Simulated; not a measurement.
Structure of liquid or glassy (it is in mid-quench) Ge₅₄Se₅₄ (periodic cell): The frame is taken from the quench, at a set temperature of 942 K (mean kinetic temperature of the ramp that ends there 962 K), run with the CHGNet potential and a short-range wall. The volume is set by the preparation, not predicted. It is a model cell: composition and starting density were chosen by hand, and all elements were melted together. Levels lie close to the Fermi energy in this frame, and no moments were tried. The stretch lasted under a few ps.

```
CELL_PARAMETERS angstrom
     14.38063     0.00000     0.00000
      0.00000    14.38063     0.00000
      0.00000     0.00000    14.38063
ATOMIC_POSITIONS crystal
  Ge 0.44318 0.48494 0.34007
  Ge 0.82061 0.66259 0.47138
  Ge 0.90637 0.17473 0.71148
  Ge 0.27837 0.42724 0.80855
  Ge 0.36590 0.97962 0.19940
  Ge 0.31994 0.87197 0.72562
  Ge 0.02334 0.64674 0.69531
  Ge 0.04997 0.97719 0.87612
  Ge 0.45538 0.29847 0.33603
  Ge 0.39880 0.00398 0.36285
  Ge 0.73401 0.90187 0.84811
  Ge 0.61784 0.80976 0.52905
  Ge 0.99480 0.34647 0.35154
  Ge 0.26845 0.66742 0.26495
  Ge 0.14619 0.31481 0.80193
  Ge 0.69024 0.22228 0.67853
  Ge 0.51242 0.48725 0.93358
  Ge 0.58087 0.99988 0.72694
  Ge 0.58389 0.08339 0.15317
  Ge 0.70704 0.82858 0.20020
  Ge 0.99492 0.17025 0.95029
  Ge 0.91605 0.06737 0.08749
  Ge 0.06536 0.82098 0.53588
  Ge 0.88821 0.24011 0.51638
  Ge 0.26303 0.15404 0.81198
  Ge 0.95729 0.31877 0.05718
  Ge 0.93681 0.88941 0.05811
  Ge 0.41848 0.06068 0.76102
  Ge 0.47673 0.40036 0.08448
  Ge 0.06875 0.19159 0.70365
  Ge 0.74626 0.21435 0.88462
  Ge 0.78112 0.68219 0.18524
  Ge 0.26402 0.35814 0.01696
  Ge 0.86681 0.00391 0.28175
  Ge 0.68942 0.38516 0.49829
  Ge 0.50340 0.78281 0.12920
  Ge 0.68268 0.33308 0.03267
  Ge 0.44126 0.54573 0.60082
  Ge 0.28266 0.69221 0.63157
  Ge 0.76289 0.07763 0.15785
  Ge 0.50321 0.82985 0.70739
  Ge 0.42431 0.71790 0.82297
  Ge 0.24816 0.85262 0.17301
  Ge 0.05089 0.48500 0.91080
  Ge 0.67169 0.17516 0.49014
  Ge 0.83173 0.64018 0.67287
  Ge 0.07952 0.66664 0.26171
  Ge 0.81234 0.86331 0.39391
  Ge 0.79430 0.51679 0.05751
  Ge 0.15491 0.43597 0.47856
  Ge 0.21964 0.06025 0.50759
  Ge 0.29252 0.14982 0.33113
  Ge 0.13598 0.97833 0.01976
  Ge 0.96438 0.46246 0.57450
  Se 0.46248 0.76259 0.52583
  Se 0.73111 0.91451 0.06417
  Se 0.07213 0.29374 0.51470
  Se 0.90308 0.42393 0.18248
  Se 0.61924 0.03463 0.90179
  Se 0.17744 0.73193 0.77495
  Se 0.67635 0.33505 0.80661
  Se 0.15542 0.62392 0.13317
  Se 0.96478 0.83989 0.22099
  Se 0.11395 0.48558 0.32364
  Se 0.83833 0.07970 0.58420
  Se 0.99465 0.82705 0.68726
  Se 0.67422 0.50890 0.93723
  Se 0.33520 0.78638 0.05116
  Se 0.29894 0.42703 0.62104
  Se 0.30272 0.56171 0.39690
  Se 0.14012 0.65889 0.53827
  Se 0.56568 0.31101 0.57322
  Se 0.37459 0.79712 0.29633
  Se 0.06184 0.48842 0.72983
  Se 0.95365 0.16911 0.24268
  Se 0.13599 0.10135 0.36706
  Se 0.49925 0.94722 0.08296
  Se 0.32799 0.39500 0.17019
  Se 0.50624 0.66863 0.95739
  Se 0.05081 0.82345 0.94415
  Se 0.24769 0.19084 0.63444
  Se 0.36500 0.14188 0.18177
  Se 0.60167 0.36025 0.19829
  Se 0.68725 0.96037 0.47898
  Se 0.52466 0.61537 0.73804
  Se 0.85353 0.36104 0.63164
  Se 0.10139 0.41012 0.07585
  Se 0.79635 0.29370 0.39616
  Se 0.97416 0.95051 0.44231
  Se 0.10570 0.02842 0.73569
  Se 0.69706 0.53786 0.56001
  Se 0.42493 0.21710 0.82231
  Se 0.85532 0.67995 0.02962
  Se 0.33827 0.95394 0.86333
  Se 0.55313 0.09786 0.32235
  Se 0.89053 0.62467 0.32635
  Se 0.31222 0.27580 0.42750
  Se 0.89963 0.01545 0.82538
  Se 0.89731 0.65752 0.82686
  Se 0.63613 0.70017 0.40500
  Se 0.17227 0.16064 0.98621
  Se 0.51125 0.25315 0.02795
  Se 0.88019 0.41252 0.92831
  Se 0.72102 0.79435 0.70058
  Se 0.46761 0.01874 0.58022
  Se 0.53478 0.59049 0.22376
  Se 0.28414 0.52071 0.94472
  Se 0.29201 0.91891 0.48377
```

These are PBE, scalar-relativistic without spin-orbit coupling, PAW (unnamed code default set, large-core Se) (plane waves to 420 eV) values and carry that method's errors. Sampling: the zone centre alone; Fermi-Dirac width 0.1 eV; no spin polarisation. One k-point is coarse where levels lie close to the Fermi energy, as here: forces can move by some tenths of an eV/Å on a denser mesh.

Question: What static pressure (without the ions' kinetic part) does the frame have on this sampling and cutoff?

Answer: 1.34 GPa

Question: Which atoms bear the largest forces, and how large is the r.m.s. force component?

Answer: Se62 (2.73 eV/Å along [0.45, -0.23, -0.86]), Ge47 (2.72 eV/Å along [-0.35, 0.38, 0.86]), Ge3 (2.63 eV/Å along [-0.88, -0.11, 0.46]), Se90 (2.30 eV/Å along [0.77, -0.09, -0.63]), Se86 (2.18 eV/Å along [-0.62, -0.54, 0.57]), Ge24 (2.04 eV/Å along [0.74, -0.56, 0.38]), Ge54 (2.00 eV/Å along [0.73, 0.64, -0.24]), Ge20 (1.94 eV/Å along [-0.48, 0.47, 0.74]). The r.m.s. component is 0.71 eV/Å.
